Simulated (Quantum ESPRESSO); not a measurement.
The steps of a band-structure calculation for ZnCu₂SnS₄ (I-4, 8 atoms in the cell) with Quantum ESPRESSO.

Computed with PBE, PSlibrary PAW (PBE) pseudopotentials (plane waves; Quantum ESPRESSO).

Step 1 (scf):

```fortran
&CONTROL
    calculation = 'scf'
    prefix = 'pwscf'
    outdir = './tmp'
    pseudo_dir = './'
    verbosity = 'high'
    tprnfor = .true.
    tstress = .true.
/
&SYSTEM
    ibrav = 7
    celldm(1) = 10.29553406
    celldm(3) = 2.0003399312
    nat = 8
    ntyp = 4
    ecutwfc = 55
    ecutrho = 330
    occupations = 'smearing'
    smearing = 'fd'
    degauss = 0.0073499
    nbnd = 42
/
&ELECTRONS
    conv_thr = 1.0d-10
    mixing_beta = 0.3
/
ATOMIC_SPECIES
Zn    65.3800  Zn.pbe-dn-kjpaw_psl.1.0.0.UPF
Cu    63.5460  Cu.pbe-dn-kjpaw_psl.1.0.0.UPF
Sn   118.7100  Sn.pbe-dn-kjpaw_psl.1.0.0.UPF
S     32.0600  S.pbe-n-kjpaw_psl.1.0.0.UPF
ATOMIC_POSITIONS {angstrom}
Zn   -2.72408100    0.00000000    2.72454400
Cu    0.00000000    0.00000000    0.00000000
Cu    0.00000000    2.72408100    2.72454400
Sn    0.00000000    0.00000000    5.44908800
S    -1.28211596    1.31981725    1.40575572
S    -4.12834475    1.28211596   -1.40575572
S    -1.44196504    1.40426375    6.85484372
S     1.40426376    1.44196504    4.04333228
K_POINTS {automatic}
4 4 4  0 0 0
```

Step 2 (bands):

```fortran
&CONTROL
    calculation = 'bands'
    prefix = 'pwscf'
    outdir = './tmp'
    pseudo_dir = './'
    verbosity = 'high'
/
&SYSTEM
    ibrav = 7
    celldm(1) = 10.29553406
    celldm(3) = 2.0003399312
    nat = 8
    ntyp = 4
    ecutwfc = 55
    ecutrho = 330
    occupations = 'smearing'
    smearing = 'fd'
    degauss = 0.0073499
    nbnd = 46
/
&ELECTRONS
    conv_thr = 1.0d-10
    startingwfc = 'random'
    diago_thr_init = 1.0d-6
    diagonalization = 'cg'
/
ATOMIC_SPECIES
Zn    65.3800  Zn.pbe-dn-kjpaw_psl.1.0.0.UPF
Cu    63.5460  Cu.pbe-dn-kjpaw_psl.1.0.0.UPF
Sn   118.7100  Sn.pbe-dn-kjpaw_psl.1.0.0.UPF
S     32.0600  S.pbe-n-kjpaw_psl.1.0.0.UPF
ATOMIC_POSITIONS {angstrom}
Zn   -2.72408100    0.00000000    2.72454400
Cu    0.00000000    0.00000000    0.00000000
Cu    0.00000000    2.72408100    2.72454400
Sn    0.00000000    0.00000000    5.44908800
S    -1.28211596    1.31981725    1.40575572
S    -4.12834475    1.28211596   -1.40575572
S    -1.44196504    1.40426375    6.85484372
S     1.40426376    1.44196504    4.04333228
K_POINTS {crystal_b}
13
  0.00000000   0.00000000   0.00000000   8  ! G
  0.50000000   0.00000000   0.00000000   2  ! X
  0.50000000   0.12495752  -0.12495752   4  ! Y
  0.31247876   0.31247876  -0.31247876   7  ! S
  0.00000000   0.00000000   0.00000000   6  ! G
 -0.50000000  -0.50000000  -0.50000000   4  ! Z
 -0.31247876  -0.31247876  -0.68752124   3  ! S1
  0.00000000   0.00000000  -0.50000000   6  ! N
  0.25000000  -0.25000000  -0.25000000   4  ! P
 -0.12495752  -0.50000000  -0.50000000   6  ! Y1
 -0.50000000  -0.50000000  -0.50000000   1  ! Z
  0.50000000   0.00000000   0.00000000   3  ! X
  0.25000000  -0.25000000  -0.25000000   1  ! P
```

Step 3 (bands.x):

```fortran
&BANDS
    prefix = 'pwscf'
    outdir = './tmp'
    filband = 'bands.dat'
    lsym = .false.
/
```

Output of bands (abridged):

```
     file Zn.pbe-dn-kjpaw_psl.1.0.0.UPF: wavefunction(s)  4S 3D renormalized
     file Cu.pbe-dn-kjpaw_psl.1.0.0.UPF: wavefunction(s)  4S 3D renormalized
     file Sn.pbe-dn-kjpaw_psl.1.0.0.UPF: wavefunction(s)  5S 5P 4D renormalized
     file S.pbe-n-kjpaw_psl.1.0.0.UPF: wavefunction(s)  3S 3P renormalized

     Atomic positions and unit cell read from directory:
     ./tmp/pwscf.save/
     G-vector sticks info
     --------------------
   [... lines left out ...]
     unit-cell volume          =    1091.4917 (a.u.)^3
     number of k points=    55  Fermi-Dirac smearing, width (Ry)=  0.0073
   [... lines left out ...]

     The potential is recalculated from file :
     ./tmp/pwscf.save/charge-density

     Band Structure Calculation
     CG style diagonalization

     ethr =  1.00E-06,  avg # of iterations = 53.4

     End of band structure calculation

          k = 0.0000 0.0000 0.0000 (  7537 PWs)   bands (ev):

   -14.9153 -14.9112 -14.9112 -14.8417 -14.8365  -7.0845  -5.6232  -5.6077
    -5.6077  -0.6283   0.3143   0.3841   0.3855   0.3855   0.4856   1.7136
     2.3185   2.4832   2.9651   2.9665   2.9665   3.6198   3.6198   4.1063
     4.1063   4.1280   5.2606   5.3428   5.5340   5.7756   5.7957   5.7957
     5.9595   7.3334   7.3334   7.3968   7.5176   9.3494  10.1115  11.0520
    11.0520  12.2005  12.3738  12.6388  12.6389  12.9857

          k = 0.0625-0.0625 0.0000 (  7505 PWs)   bands (ev):

   -14.9152 -14.9111 -14.9111 -14.8415 -14.8364  -7.0637  -5.6295  -5.6207
    -5.6189  -0.6139   0.3165   0.3765   0.3805   0.3938   0.4875   1.7046
     2.2766   2.4664   2.8468   2.9810   3.1564   3.5843   3.6275   4.0574
     4.1125   4.1606   5.2825   5.3566   5.5423   5.7046   5.7773   5.8650
     5.9864   7.0199   7.3242   7.3498   7.8282   9.4547  10.1867  11.0229
    11.0543  12.2330  12.2851  12.6182  12.7624  12.9699

   [... 53 blocks of this kind left out ...]
```

Output of bands.x (abridged):

```
     Reading xml data from directory:

     ./tmp/pwscf.save/
     file Zn.pbe-dn-kjpaw_psl.1.0.0.UPF: wavefunction(s)  4S 3D renormalized
     file Cu.pbe-dn-kjpaw_psl.1.0.0.UPF: wavefunction(s)  4S 3D renormalized
     file Sn.pbe-dn-kjpaw_psl.1.0.0.UPF: wavefunction(s)  5S 5P 4D renormalized
     file S.pbe-n-kjpaw_psl.1.0.0.UPF: wavefunction(s)  3S 3P renormalized

     G-vector sticks info
     --------------------
     sticks:   dense  smooth     PW     G-vecs:    dense   smooth      PW
     Sum        3119    2079    581               110647    60221    8989

     Reading collected, re-writing distributed wavefunctions
     high-symmetry point:  0.0000 0.0000 0.0000   x coordinate   0.0000
     high-symmetry point:  0.5000-0.5000 0.0000   x coordinate   0.7071
     high-symmetry point:  0.6250-0.3750 0.0000   x coordinate   0.8838
     high-symmetry point:  0.6250 0.0000 0.0000   x coordinate   1.2589
     high-symmetry point:  0.0000 0.0000 0.0000   x coordinate   1.8838
     high-symmetry point:  0.0000 0.0000-0.4999   x coordinate   2.3837
   [... 2 lines left out ...]
     high-symmetry point:  0.5000-0.5000-0.2500   x coordinate   3.5382
     high-symmetry point:  0.3750-0.3750-0.4999   x coordinate   3.8443
     high-symmetry point:  0.0000 0.0000-0.4999   x coordinate   4.3747
     high-symmetry point:  0.5000-0.5000 0.0000   x coordinate   4.3747
     high-symmetry point:  0.5000-0.5000-0.2500   x coordinate   4.6247

     Plottable bands (eV) written to file bands.dat.gnu
     Bands written to file bands.dat

   JOB DONE.
```

The starting cell comes from a database of computed structures (which also holds hypothetical and non-ambient phases and stackings), without a prior relaxation at this level. Its lattice was rescaled by a random factor within 2.5 % of one. Spin polarisation is off. The run gives no clean gap (levels at the Fermi energy touch, overlap or are partly filled at this smearing), which alone does not show that the compound is a metal.
